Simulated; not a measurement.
Start of a relaxation of (AlSb)4/(InSb)5 zinc blende (111) superlattice on AlSb:

```yaml
crystal:
  lattice:
    - [4.40196, 0.00000, 0.00000]
    - [-2.20098, 3.81221, 0.00000]
    - [0.00000, 0.00000, 34.30403]
  atoms:
    - { symbol: Al, position: [0.00000, 0.00000, 0.00000] }
    - { symbol: Sb, position: [0.00000, 0.00000, 0.07857] }
    - { symbol: Al, position: [0.33333, 0.66667, 0.10476] }
    - { symbol: Sb, position: [0.33333, 0.66667, 0.18333] }
    - { symbol: Al, position: [0.66667, 0.33333, 0.20952] }
    - { symbol: Sb, position: [0.66667, 0.33333, 0.28809] }
    - { symbol: Al, position: [0.00000, 0.00000, 0.31428] }
    - { symbol: Sb, position: [0.00000, 0.00000, 0.39285] }
    - { symbol: In, position: [0.33333, 0.66667, 0.42189] }
    - { symbol: Sb, position: [0.33333, 0.66667, 0.50904] }
    - { symbol: In, position: [0.66667, 0.33333, 0.53809] }
    - { symbol: Sb, position: [0.66667, 0.33333, 0.62523] }
    - { symbol: In, position: [0.00000, 0.00000, 0.65428] }
    - { symbol: Sb, position: [0.00000, 0.00000, 0.74142] }
    - { symbol: In, position: [0.33333, 0.66667, 0.77047] }
    - { symbol: Sb, position: [0.33333, 0.66667, 0.85762] }
    - { symbol: In, position: [0.66667, 0.33333, 0.88667] }
    - { symbol: Sb, position: [0.66667, 0.33333, 0.97381] }
```

Calculation: PBE (plane waves to 420 eV, PAW). No spin–orbit coupling. Its k-point mesh 9×9×1, Fermi–Dirac width 0.01 eV.

Held fixed: cell quantities a, b, angles; free forces relaxed under 0.02 eV/Å.

What does it relax into, and how much energy is released?

The energy falls by 0.328 eV, and the end has space group P3m1, which the start had and the run cannot lower.

```yaml
crystal:
  lattice:
    - [4.40196, 0.00000, 0.00000]
    - [-2.20098, 3.81221, 0.00000]
    - [0.00000, 0.00000, 34.26198]
  atoms:
    - { symbol: Al, position: [0.00000, 0.00000, 0.99867] }
    - { symbol: Sb, position: [0.00000, 0.00000, 0.07749] }
    - { symbol: Al, position: [0.33333, 0.66667, 0.10373] }
    - { symbol: Sb, position: [0.33333, 0.66667, 0.18246] }
    - { symbol: Al, position: [0.66667, 0.33333, 0.20870] }
    - { symbol: Sb, position: [0.66667, 0.33333, 0.28745] }
    - { symbol: Al, position: [0.00000, 0.00000, 0.31361] }
    - { symbol: Sb, position: [0.00000, 0.00000, 0.39191] }
    - { symbol: In, position: [0.33333, 0.66667, 0.42489] }
    - { symbol: Sb, position: [0.33333, 0.66667, 0.50786] }
    - { symbol: In, position: [0.66667, 0.33333, 0.54087] }
    - { symbol: Sb, position: [0.66667, 0.33333, 0.62393] }
    - { symbol: In, position: [0.00000, 0.00000, 0.65703] }
    - { symbol: Sb, position: [0.00000, 0.00000, 0.74008] }
    - { symbol: In, position: [0.33333, 0.66667, 0.77316] }
    - { symbol: Sb, position: [0.33333, 0.66667, 0.85618] }
    - { symbol: In, position: [0.66667, 0.33333, 0.88923] }
    - { symbol: Sb, position: [0.66667, 0.33333, 0.97265] }
```
